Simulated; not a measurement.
Step 2 of the relaxation of Ti vacancy + Al vacancy in TiAl (P4/mmm), charge 0: positions (Å) and forces (eV/Å). These are PBE, PAW (plane waves to 420 eV) values and carry that method's errors. 4×4×5 shifted k-points, no spin polarisation. The relaxation began from host sites. No random moves were made, so the site's symmetry is held.

```
34
Lattice="8.4676 0.0000 0.0000 0.0000 8.4676 0.0000 0.0000 0.0000 8.1530" Properties=species:S:1:pos:R:3:forces:R:3 pbc="T T T"
Ti     1.4174     1.4174     6.1250   -0.0714   -0.0714    0.0207
Al     0.0087     0.0087     4.0499   -0.0219   -0.0219    0.1238
Ti     1.4123     4.1857     2.0471   -0.0031    0.1564   -0.0148
Al    -0.0017     2.8422     0.0164   -0.0270    0.0069   -0.1188
Ti     1.4148     4.1848     6.1157   -0.0161    0.1756   -0.0412
Al     0.0043     2.8124     4.0643   -0.0074    0.0304    0.0530
Ti     1.4132     7.1154     2.0279   -0.0416   -0.1409    0.0151
Al     0.0169     5.6418     0.0141   -0.0154    0.0123   -0.0410
Ti     1.4399     7.0801     6.0846   -0.0501   -0.1333    0.0844
Al     0.0176     5.6496     4.0668    0.0029   -0.0025    0.0303
Ti     4.1857     1.4123     2.0471    0.1564   -0.0031   -0.0148
Al     2.8422    -0.0017     0.0164    0.0069   -0.0270   -0.1188
Ti     4.1848     1.4148     6.1157    0.1756   -0.0161   -0.0412
Al     2.8124     0.0043     4.0643    0.0304   -0.0074    0.0530
Ti     4.2178     4.2178     2.0396    0.0374    0.0374   -0.0262
Al     2.8052     2.8052     0.0367    0.0155    0.0155   -0.0985
Ti     4.2512     4.2512     6.1230   -0.1221   -0.1221    0.0052
Al     2.8129     2.8129     4.0635    0.0202    0.0202    0.0667
Ti     4.2083     7.0656     2.0465    0.0565   -0.0355    0.0583
Al     2.7997     5.6510     0.0106    0.0124    0.0058   -0.0436
Ti     4.2683     7.0286     6.0988   -0.1298    0.1410    0.0118
Al     2.8016     5.6504     4.0655    0.0260   -0.0280    0.0384
Ti     7.1154     1.4132     2.0279   -0.1409   -0.0416    0.0151
Al     5.6418     0.0169     0.0141    0.0123   -0.0154   -0.0410
Ti     7.0801     1.4399     6.0846   -0.1333   -0.0501    0.0844
Al     5.6496     0.0176     4.0668   -0.0025    0.0029    0.0303
Ti     7.0656     4.2083     2.0465   -0.0355    0.0565    0.0583
Al     5.6510     2.7997     0.0106    0.0058    0.0124   -0.0436
Ti     7.0286     4.2683     6.0988    0.1410   -0.1298    0.0118
Al     5.6504     2.8016     4.0655   -0.0280    0.0260    0.0384
Ti     7.0382     7.0382     2.0601    0.0650    0.0650   -0.0659
Al     5.6456     5.6456     0.0125    0.0044    0.0044    0.0375
Ti     7.0531     7.0531     6.1236    0.1014    0.1014   -0.0651
Al     5.6504     5.6504     4.0757   -0.0243   -0.0243   -0.0623
```

The cell's energy here lies 0.026 eV above the relaxed end, reached after 5 steps.
